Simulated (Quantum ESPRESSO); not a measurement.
**Quick settings and what they miss: TaNbAl6 (P4/mmm, 8 atoms in the cell)**

Self-consistent single point.

```
TaNbAl6
1.0
    3.91693     0.00000     0.00000
    0.00000     3.91693     0.00000
    0.00000     0.00000     8.72079
Ta Al Nb
1 6 1
Cartesian
  1.95847   1.95847   4.36040
  1.95847   1.95847   0.00000
  0.00000   0.00000   4.36040
  0.00000   1.95847   2.18979
  0.00000   1.95847   6.53100
  1.95847   0.00000   2.18979
  1.95847   0.00000   6.53100
  0.00000   0.00000   0.00000
```

Computed with PBEsol, GBRV 1.5 ultrasoft (PBESOL) pseudopotentials (plane waves; Quantum ESPRESSO 7.5).

Base settings: ecutwfc = 40 Ry; ecutrho = 320 Ry; occupations = smearing; smearing = gauss; degauss = 0.0073499 Ry; potentials = {Ta: ta_pbesol_v1.uspp.F.UPF, Al: al_pbesol_v1.uspp.F.UPF, Nb: nb_pbesol_v1.uspp.F.UPF}; K_POINTS = automatic 7 7 3 0 0 0; conv_thr = 1e-09 Ry.

Tight run (finer mesh or higher cutoff; not a proven limit): ecutwfc: 40 Ry → 56 Ry; ecutrho: 320 Ry → 448 Ry; conv_thr: 1e-09 Ry → 7.3e-11 Ry; K_POINTS: automatic 7 7 3 0 0 0 → automatic 10 10 5 0 0 0. It gave Fermi level (on the code's own zero) 10.73 eV; pressure -8.26 GPa; largest force (vector length) 0.009 eV/Å.

Quick runs, as changes from the base:
- A: the base itself
- B: ecutwfc: 40 Ry → 28 Ry; ecutrho: 320 Ry → 224 Ry; conv_thr: 1e-09 Ry → 7.3e-05 Ry; pseudopotentials: {Ta: ta_pbesol_v1.uspp.F.UPF, Al: al_pbesol_v1.uspp.F.UPF, Nb: nb_pbesol_v1.uspp.F.UPF} → {Ta: ta_lda_v1.uspp.F.UPF, Al: al_lda_v1.uspp.F.UPF, Nb: nb_lda_v1.uspp.F.UPF}; K_POINTS: automatic 7 7 3 0 0 0 → automatic 4 4 4 0 0 0 [LDA (PZ)]
- C: ecutwfc: 40 Ry → 20 Ry; ecutrho: 320 Ry → 160 Ry; degauss: 0.0073499 Ry → 0.0099958 Ry; K_POINTS: automatic 7 7 3 0 0 0 → automatic 2 2 2 1 1 1
- D: ecutwfc: 40 Ry → 20 Ry; ecutrho: 320 Ry → 160 Ry; K_POINTS: automatic 7 7 3 0 0 0 → automatic 4 4 4 0 0 0
- E: ecutwfc: 40 Ry → 32 Ry; ecutrho: 320 Ry → 256 Ry; smearing: gauss → mp; degauss: 0.0073499 Ry → 0.036749 Ry; K_POINTS: automatic 7 7 3 0 0 0 → automatic 6 6 6 0 0 0

Energies are extrapolated to zero smearing width, which holds to low order in the width alone (under cold and Methfessel-Paxton smearing the free energy itself is taken).

Dashes: energy of B, another energy zero; pressure of B, not trusted under this conv_thr with d or f elements.

† marks runs with another functional, U, potentials or spin treatment: their distance from the tight run is not a convergence error alone.

The count of work is k-points × plane waves × bands × iterations; it is no time. Core times come from one kind of shared machine and are given to one figure; runs under 30 s give none.

The starting cell comes from a database of computed structures (which also holds hypothetical and non-ambient phases and stackings), without a prior relaxation at this level. Its lattice was rescaled by a random factor within 2.5 % of one. Spin polarisation is off. In the base run, with a pressure of about -9 GPa the cell is away from its equilibrium volume at this level.

```tsv
run	energy less tight (meV/atom)	pressure less tight (GPa)	largest miss in a force vector (eV/Å)	count of work / tight	core time / tight (rough)
A	6.2	-0.29	0.001	0.18	0.3
B†	–	–	0.001	0.048	0.10
C	-11.3	-7.90	0.047	0.0029	0.07
D	157.5	-6.86	0.000	0.054	0.08
E	20.2	-0.36	0.001	0.24	0.3
```

Among the runs at the tight run's level, the energy misses run from 6.2 to 157.5 meV/atom.

Left out of this page: 1 run of the series outside the window shown, repeating another row's setting, or not comparable.
